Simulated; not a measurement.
A run: CsPbCl3 with a change (biaxial strain +3.97 %, plane normal [111], relaxed out of plane); PBE (PAW; 420 eV plane waves; scalar-relativistic without spin-orbit coupling).

Input:

Input:
```yaml
crystal:
  lattice:
    - [8.4333912071, 0, 0]
    - [4.2166956035, 7.3035310254, 0]
    - [4.2166956035, -2.4345103418, 3.245720525]
  atoms:
    - { symbol: Cs, position: [0, 0, 0] }
    - { symbol: Pb, position: [0, 0.5, 0.5] }
    - { symbol: Cl, position: [0, 0.5, 0] }
    - { symbol: Cl, position: [0.5, 0.5, 0] }
    - { symbol: Cl, position: [0.5, 0, 0] }
basis: { ecutwfc: 420, ecutrho_ratio: 4, xc_grid: 2, fft_grid_basis: typed }
kpoints: { mp_grid: { grid: [6, 6, 6] } }
hamiltonian:
  xc: pbe
  dispersion: none
  pseudopotentials: { kind: paw }
scf: { occupations: { method: fermi_dirac, width: 0.05 } }
relax: { f_tol: 0.005, max_steps: 50, cell: { stress_tol: 0.01, fix: [a, b, gamma] } }
output: { forces: true, stress: true }
checkpoint: { write: state.ck, write_every: 1000 }
```

Output (explanatory and most iteration lines left out):

```
Relaxation: its limit of steps is 50 (relax.max_steps)
Pseudopotential: Cs, paw, valence charge 9
Pseudopotential: Pb, paw, valence charge 14
Pseudopotential: Cl, paw, valence charge 7
Crystal: 5 atoms, lattice volume = 199.915 Å³
Basis set: ecut = 420 eV, 3929 PW (Γ), exchange–correlation on 120×120×80 points (8 copies of the dense FFT grid, shifted against one another)
Bands: 27, of which v1, the nominal top of the filled ones, is band 22 counted from 1 (21 counted from 0)
Symmetry: 12 space group operations
Space group: R-3m (ITA 166), of the structure as read, at distance tolerance 5.8e-5 Å
k-points: 32 of 216
Functional: x = pbe(κ = 0.804, μ = 0.2195149727645171), c = pbe(β = 0.06672455060314922)
SCF iter   1: F=—  HF=-20823.285701 eV  |F-HF|=—  |Δ(HF+E_count)|=         —  Δρ=6.08e-4  dr2=3.59e-4  ethr=1.77e-3  ⟨swp⟩=7.7  Hψ=4469  notcnv=0
SCF iter   2: F=—  HF=-20823.284911 eV  |F-HF|=—  |Δ(HF+E_count)|=   7.90e-4  Δρ=2.29e-4  dr2=6.34e-5  ethr=8.17e-7  ⟨swp⟩=3.0  Hψ=2157  notcnv=0  defer=14
SCF 1 converged in 6 iterations: F = -20823.285096 eV  dr2 = 1.88e-9
relax step   1: F+E_penalty+E_count = -20823.28509607 eV  Δ(F+E_penalty+E_count) = +0.000e0 eV  max|allowed force component| = 2.156e-29 eV/Å  Δτ_max = 0.0000 Å  P = -1.118 GPa  Ω = 199.915 Å³  fix = [a, b, gamma]  reactions: a -1.329, b -1.329 GPa  (6 SCF iters, dr2 threshold 1.00e-7 eV, accepted)
[... steps on the carried basis left out ...]
relax step   4: F+E_penalty+E_count = -20823.29770332 eV  Δ(F+E_penalty+E_count) = -1.218e-5 eV  max|allowed force component| = 5.259e-29 eV/Å  Δτ_max = 0.0000 Å  P = -0.631 GPa  Ω = 194.277 Å³  energy of the carried Pulay correction = +1.653e-4 eV  fix = [a, b, gamma]  reactions: a -0.948, b -0.948 GPa  (5 SCF iters, dr2 threshold 1.92e-9 eV, accepted)
Crystal: 5 atoms, lattice volume = 194.277 Å³
SCF iter   1: F=—  HF=-20823.297494 eV  |F-HF|=—  |Δ(HF+E_count)|=         —  Δρ=2.12e-5  dr2=1.55e-7  ethr=2.06e-7  ⟨swp⟩=3.3  Hψ=6842  notcnv=0
SCF iter   2: F=—  HF=-20823.297550 eV  |F-HF|=—  |Δ(HF+E_count)|=   5.55e-5  Δρ=1.04e-5  dr2=3.25e-8  ethr=3.51e-10  ⟨swp⟩=2.7  Hψ=1675  notcnv=0
SCF 5 converged in 5 iterations: F = -20823.297550 eV  dr2 = 1.07e-12
SCF converged after 5 iterations
Free energy (F): -20823.297550 eV
Internal energy: -20823.297550 eV  (E = F + TS)
E sigma→0 (E₀):  -20823.297550 eV
Fermi energy:    3.731802 eV
--- Forces (eV/Å), atoms counted from 1 ---
  atom   1  Cs     0.00000000     0.00000000     0.00000000
  atom   2  Pb     0.00000000    -0.00000000     0.00000000
  atom   3  Cl     0.00000000     0.00000000    -0.00000000
  atom   4  Cl     0.00000000     0.00000000    -0.00000000
  atom   5  Cl     0.00000000     0.00000000     0.00000000
--- Stress (GPa, compression-positive) ---
       -0.948158       0.000000      -0.000000
        0.000000      -0.948158       0.000000
       -0.000000       0.000000       0.000782
  P = ⅓ Tr σ = -0.6318 GPa (-6.318 kbar)
--- Relaxed structure (4 steps of the walk, 4 accepted, 1 SCFs on fresh bases) ---
  cell:  # Å, volume = 194.2772 Å³
    - [8.433391207099474, 2.8867652171963254e-11, 8.661073155187127e-11]
    - [4.216695603524737, 7.303531025414889, 4.330411191383501e-11]
    - [4.216695603525677, -2.4345103417857183, 3.1541811533137656]
  atoms:
    - { symbol: Cs, position: [7.013143052519755e-36, 9.530487922422989e-40, 3.1646675339826986e-35] }
    - { symbol: Pb, position: [-5.551115123125783e-17, 0.49999999999999994, 0.49999999999999994] }
    - { symbol: Cl, position: [-4.194552657007128e-18, 0.4999999999999999, 8.077935669463161e-28] }
    - { symbol: Cl, position: [0.5000000000000001, 0.4999999999999999, 3.2311742677852644e-27] }
    - { symbol: Cl, position: [0.5, 0.0, 1.6155871338926322e-27] }
```

With Pb present, leaving out spin-orbit coupling can change the band edges. No phonon test of stability was made. The cell was made from CsPbCl3 in the cubic perovskite structure (space group Pm-3m, No. 221) by this change: biaxial strain +3.97 %, plane normal [111], relaxed out of plane. Many cubic perovskites are stable only at high temperature; tilts and polar distortions were not tested. This is not the structure that CsPbCl3 has at room temperature and ambient pressure.
